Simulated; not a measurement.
System: LiAlO2 (R-3m, No. 166, 4 atoms in the cell; start mp-8001; another space group than a measured phase of this formula). Method: PBE0 (PAW).

Run with plane-wave cutoff 500 eV, 8×8×8 k mesh, gaussian smearing 0.02 eV, scalar-relativistic PAW data made under PBE.

Cell (relaxed with r²SCAN):

AlLiO2 has the trigonal space group R-3m, hexagonal axes (No. 166), Pearson symbol hR4. Cell: a = b = 2.797 Å, c = 14.162 Å, α = β = 90.00°, γ = 120.00°. Li on 3a has 6 O at 2.101 Å (octahedral). Al on 3b is coordinated by 6 O at 1.908 Å (octahedral). O on 6c sees 3 Al at 1.908 Å and 3 Li at 2.101 Å (octahedral). (Neighbours: up to the widest gap in distance over summed covalent radii, below 1.35, at either atom; cation-cation and far metal-metal contacts left out.)
(The calculation used a cell of 4 atoms; values per cell refer to that cell.)

Estimate the band gap that the calculation returns.


- band gap = 9.21 eV (on the SCF k mesh)

Note: cell and atoms aren't relaxed at this level (largest force component 0.05 eV/Å, pressure -0.7 GPa).

Static lattice: no zero-point or thermal effects.

A start named mp-… is a Materials Project structure, which need not be a measured phase.
